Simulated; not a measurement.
Start from Ti in the hcp (Mg type) structure (space group P6_3/mmc, No. 194; relaxed with 0.1 eV smearing).

```
Ti
1.0
    2.93978     0.00000     0.00000
   -1.46989     2.54593     0.00000
    0.00000     0.00000     4.65400
Ti
2
Direct
  0.33333   0.66667   0.75000
  0.66667   0.33333   0.25000
```

Cartesian axes are those of the cell as printed.

Computed with PBE, spin-orbit coupling left out.

For the base:

| Item | Value |
|---|---|
| Band gap | zero |

It is then changed as follows: the cell is compressed by 2.28 % along y with no lateral relaxation, atoms relaxed at fixed cell.

What does the calculation give for the stress after the change?

The stress (xx, yy, zz, yz, xz, xy; compression positive) is (2.2, 4.0, 1.7, 0.0, 0.0, 0.0) GPa.

Predict the new energy relative to the base.

The energy goes up by 4.8 meV/atom.

How does this affect the largest internal atomic displacement?

The largest internal atomic displacement amounts to 0.024 Å.

What happens to the band gap?

The band gap stays zero.

The cells carry an imposed strain or load. Whether these cells are dynamically stable was not tested. All final runs are without spin polarisation.
